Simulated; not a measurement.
A geometry from early in the relaxation of a constructed model of the (100) surface of fcc Ir, a layer of Ag in place of the second plane (bottom of the slab: a bare face, its two planes held).

```yaml
crystal:
  lattice:
    - [2.73720, 0.00000, 0.00000]
    - [0.00000, 2.73720, 0.00000]
    - [0.00000, 0.00000, 26.00000]
  atoms:
    - { symbol: Ir, position: [0.50000, 0.50000, 0.31297] }
    - { symbol: Ir, position: [0.00000, 0.00000, 0.38741] }
    - { symbol: Ir, position: [0.50000, 0.50000, 0.46186] }
    - { symbol: Ir, position: [0.00000, 0.00000, 0.53630] }
    - { symbol: Ag, position: [0.50000, 0.50000, 0.61166] }
    - { symbol: Ir, position: [0.00000, 0.00000, 0.68703] }
```

Set-up: 6 atoms, 9.7 Å thick at the start (thin: gaps and levels are the slab's own); mesh 14x14x1; 0.1 eV smearing; dipole correction on; one frame; start symmetry kept, larger cells not searched; no spin, no spin-orbit, no U.

Which of the free atoms feel forces over three tenths of the largest with PBE, and what are they? Held atoms (counted from 1): 1, 2.



| atom | Fx (eV/Å) | Fy | Fz |
|---|---|---|---|
| Ir4 | 0.00 | 0.00 | -1.93 |
| Ir6 | 0.00 | 0.00 | 1.07 |
